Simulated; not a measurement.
3 layers of TaS2, started at antiparallel, shifted by (1/3,2/3) (TaS2 trigonal-prismatic (1H); facing S atop S, which symmetry holds and which is mostly a maximum against sliding)

Calculation: PBE+D3(BJ) (plane waves to 420 eV, PAW). Spin–orbit coupling is left out; the runs are not spin-polarised. Its k-point mesh 15×15×1, Fermi–Dirac width 0.05 eV. A dipole correction is on.

| Quantity | Value |
|---|---|
| gap between facing atomic planes | 3.35, 3.35 Å |
| step of the vacuum level across the stack (top less bottom) | 0.00 eV |
| work functions of the lower and upper faces | 5.95 and 5.95 eV |

```xyz
9
Lattice="3.3128 0.0000 0.0000 -1.6564 2.8690 0.0000 0.0000 0.0000 33.6200" Properties=species:S:1:pos:R:3 pbc="T T T"
S      1.6564     0.9563     8.7688
Ta     0.0000     1.9127    10.3404
S      1.6564     0.9563    11.8996
S      1.6564     0.9563    15.2463
Ta     0.0000     0.0000    16.8100
S      1.6564     0.9563    18.3737
S      1.6564     0.9563    21.7204
Ta     0.0000     1.9127    23.2796
S      1.6564     0.9563    24.8512
```
